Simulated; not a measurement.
Unnamed-code run on rhombohedral (R-3m) Te, not the chain structure of ambient tellurium, with every second atom taken out (1 atom left in the cell): self-consistent single point.

Computed with LDA (PW92), default PAW files made with PBE (plane waves; the unnamed code).

The change in words: 2 x 1 x 1 supercell, one Te atom taken out, nothing relaxed; kpoints.mp_grid.grid: 10 10 10 → 5 10 10. Reference geometry:
```yaml
crystal:
  lattice:
    - [2.31282, 1.33531, 1.69603]
    - [-2.31282, 1.33531, 1.69603]
    - [0.00000, -2.67062, 1.69603]
  atoms:
    - { symbol: Te, position: [0.50000, 0.50000, 0.50000] }
```

Reference input (self-consistent single point, DFT, LDA (PW92), plane waves, default PAW files made with PBE): basis.ecutwfc = 30.9 Ry; kpoints.mp_grid.grid = 10 10 10; hamiltonian.xc = lda; hamiltonian.pseudopotentials = {kind: paw} (the program's default PAW files); scf.occupations.method = gaussian; scf.occupations.width = 0.0073 Ry. This run's input differs from it in these lines:

Unnamed-code input:
```diff
@@ -2,3 +2,3 @@
   lattice:
-    - [2.31282300, 1.33530900, 1.69602600]
+    - [4.62564600, 2.67061800, 3.39205200]
     - [-2.31282300, 1.33530900, 1.69602600]
@@ -6,3 +6,3 @@
   atoms:
-    - { symbol: Te, position: [0.50000000, 0.50000000, 0.50000000] }
+    - { symbol: Te, position: [0.75000000, 0.50000000, 0.50000000] }
 basis:
@@ -10,3 +10,3 @@
 kpoints:
-  mp_grid: { grid: [10, 10, 10] }
+  mp_grid: { grid: [5, 10, 10] }
 hamiltonian:
```

Log, with long lists cut:

```
SCF iter   1: F=—  HF=-6826.729463 eV  |F-HF|=—  |Δ(HF+E_count)|=         —  Δρ=2.97e-3  dr2=2.32e-3  ethr=1.77e-3  ⟨swp⟩=6.1  Hψ=11306  notcnv=0
all-band conjugate gradients solve this SCF's bands
preconditioner: auto → LDOS
SCF iter   2: F=—  HF=-6826.727942 eV  |F-HF|=—  |Δ(HF+E_count)|=   1.52e-3  Δρ=3.51e-4  dr2=7.02e-5  ethr=1.45e-5  ⟨swp⟩=3.0  Hψ=4067  notcnv=0
SCF iter   3: F=—  HF=-6826.727927 eV  |F-HF|=—  |Δ(HF+E_count)|=   1.57e-5  Δρ=1.49e-4  dr2=8.80e-6  ethr=4.39e-7  ⟨swp⟩=2.0  Hψ=2808  notcnv=0
SCF iter   4: F=—  HF=-6826.727922 eV  |F-HF|=—  |Δ(HF+E_count)|=   4.82e-6  Δρ=2.82e-5  dr2=4.94e-7  ethr=5.50e-8  ⟨swp⟩=2.0  Hψ=2807  notcnv=0
iter 5 did not close the SCF: its close was put off for the readings that it lacked (scf_convergence_deferred on its scf_iter line)
SCF iter   5: F=-6826.727922 eV  HF=-6826.727922 eV  |F-HF|=1.49e-8  |Δ(HF+E_count)|=   8.51e-8  Δρ=8.75e-6  dr2=4.93e-8  ethr=3.09e-9  ⟨swp⟩=2.1  Hψ=1920  notcnv=0
SCF iter   6: F=-6826.727922 eV  HF=-6826.727922 eV  |F-HF|=1.58e-9  |Δ(HF+E_count)|=   4.74e-9  Δρ=1.59e-6  dr2=2.69e-9  ethr=3.08e-10  ⟨swp⟩=3.3  Hψ=5890  notcnv=0
SCF 1 converged in 6 iterations: F = -6826.727922 eV  dr2 = 2.69e-9
Free energy (F): -6826.727922 eV
Internal energy: -6826.723677 eV  (E = F + TS)
E sigma→0 (E₀):  -6826.725799 eV
Entropy (-TS):   -0.004245 eV (-4.245 meV/atom)
Fermi energy:    1.584972 eV
--- Forces (eV/Å), atoms counted from 1 ---
  atom   1  Te     0.00000000     0.00000000     0.00000000
--- Stress (GPa, compression-positive) ---
       -3.298353       2.052349       2.181138
        2.052349      -5.668202       1.259281
        2.181138       1.259281      -3.325051
  P = ⅓ Tr σ = -4.0972 GPa (-40.972 kbar)
  The stress holds the Pulay correction. Without it, at fixed plane waves, as pw.x and ABINIT print it: P = -4.1160 GPa
```

The run converged in 6 iterations. Against the reference run the free energy rises by 448 meV/atom. With half of the atoms gone, this compares a sparse Te lattice with the full one; it is not the formation energy of an isolated vacancy, which needs a far larger supercell.

The starting cell comes from a database of computed structures (which also holds hypothetical and non-ambient phases and stackings), without a prior relaxation at this level. Its lattice was rescaled by up to half a per cent. Spin-orbit coupling is off.
